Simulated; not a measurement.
Given:

Host crystal: corundum, with a band gap (PBE, scalar-relativistic without spin-orbit coupling).

End structure of Cl on the 1x1 (01-12) surface of corundum (cut with top plane 2 O), one in a 1x1 cell, started at the site 'top O':

```yaml
crystal:
  lattice:
    - [4.80875, 0.00000, 0.00000]
    - [0.00000, 5.18160, 0.00000]
    - [0.00000, 0.00000, 28.50000]
  atoms:
    - { symbol: O, position: [0.66121, 0.85316, 0.34045] }
    - { symbol: O, position: [0.83879, 0.35316, 0.34045] }
    - { symbol: Al, position: [0.52978, 0.17852, 0.35498] }
    - { symbol: Al, position: [0.97022, 0.67852, 0.35498] }
    - { symbol: O, position: [0.30391, 0.46648, 0.37285] }
    - { symbol: O, position: [0.19609, 0.96648, 0.37285] }
    - { symbol: Al, position: [0.49610, 0.74747, 0.40016] }
    - { symbol: Al, position: [0.00390, 0.24747, 0.40016] }
    - { symbol: O, position: [0.65437, 0.10379, 0.41619] }
    - { symbol: O, position: [0.84563, 0.60379, 0.41619] }
    - { symbol: O, position: [0.15549, 0.26503, 0.46146] }
    - { symbol: O, position: [0.34451, 0.76503, 0.46146] }
    - { symbol: Al, position: [0.99943, 0.61482, 0.47534] }
    - { symbol: Al, position: [0.50057, 0.11482, 0.47534] }
    - { symbol: O, position: [0.80541, 0.89641, 0.50035] }
    - { symbol: O, position: [0.69463, 0.39623, 0.50016] }
    - { symbol: Al, position: [0.00061, 0.17794, 0.52464] }
    - { symbol: Al, position: [0.50024, 0.67684, 0.52523] }
    - { symbol: O, position: [0.15384, 0.52715, 0.53806] }
    - { symbol: O, position: [0.34474, 0.02673, 0.53817] }
    - { symbol: O, position: [0.65089, 0.68962, 0.58483] }
    - { symbol: O, position: [0.84396, 0.19347, 0.58436] }
    - { symbol: Al, position: [0.49914, 0.03860, 0.59955] }
    - { symbol: Al, position: [0.99786, 0.54766, 0.59857] }
    - { symbol: O, position: [0.30167, 0.32006, 0.62571] }
    - { symbol: O, position: [0.19394, 0.82536, 0.62534] }
    - { symbol: Al, position: [0.50202, 0.61698, 0.65265] }
    - { symbol: Al, position: [0.98297, 0.10840, 0.64469] }
    - { symbol: O, position: [0.66800, 0.94221, 0.65912] }
    - { symbol: O, position: [0.83611, 0.43770, 0.65949] }
    - { symbol: Cl, position: [0.25038, 0.56606, 0.72062] }
```

Set-up: 31 atoms, 9.1 Å thick at the start under the adsorbate (thin: gaps and levels are the slab's own); mesh 4x4x1; 0.01 eV smearing; dipole correction on; single point; no symmetry held, on the structure that PBE left; spin-polarised, ending with about 1.0 μB a cell; orders that need a larger cell were not tried, no spin-orbit, no U, no dispersion correction. The program's check for a lower electronic state was not made. At the end it is bonded to Al. In PBE it is, or lies within 0.03 eV of, the lowest of the starts that converged; the order may differ at this level.

A negative adsorption energy means that the adsorbate is more stable on the surface than in its reference.

**Question.** Estimate the gap of the slab on its k-mesh that r2SCAN, at the PBE geometry and the start's symmetry returns for this input.

**Answer.** 0.36 eV

**Question.** Estimate the change of the step from the bottom to the top vacuum level, against the clean slab that r2SCAN, at the PBE geometry and the start's symmetry returns for this input.

**Answer.** 1.07 eV

**Question.** Predict the adsorption energy against ½ Cl2(g) at the same level from r2SCAN, at the PBE geometry and the start's symmetry.

**Answer.** -0.069 eV

**Question.** Predict the highest filled level below the top vacuum level from r2SCAN, at the PBE geometry and the start's symmetry.

**Answer.** 7.69 eV
